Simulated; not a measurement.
The parent structure is Au in the fcc (Cu type) structure (space group Fm-3m, No. 225; relaxed with 0.1 eV smearing).

```xyz
1
Lattice="0.0000 2.0623 2.0623 2.0623 0.0000 2.0623 2.0623 2.0623 0.0000" Properties=species:S:1:pos:R:3 pbc="T T T"
Au     0.0000     0.0000     0.0000
```

Cartesian axes are those of the cell as printed.

Method: r2SCAN, without spin-orbit coupling.

Before the change:

```
Property                        Result
-----------------------------  -------
Shortest interatomic distance  2.916 Å
```

Perturbation: the cell is stretched by 0.91 % along y with no lateral relaxation; the atoms relax in the strained cell.

Question: Estimate the effect on the stress, energy relative to the base and shortest interatomic distance.

Answer: The stress (xx, yy, zz, yz, xz, xy; compression positive) is (-1.3, -1.4, -1.3, 0.0, 0.0, 0.0) GPa; the energy goes up by 0.7 meV/atom; the shortest interatomic distance is still 2.916 Å.

Stability against distortions was not tested.
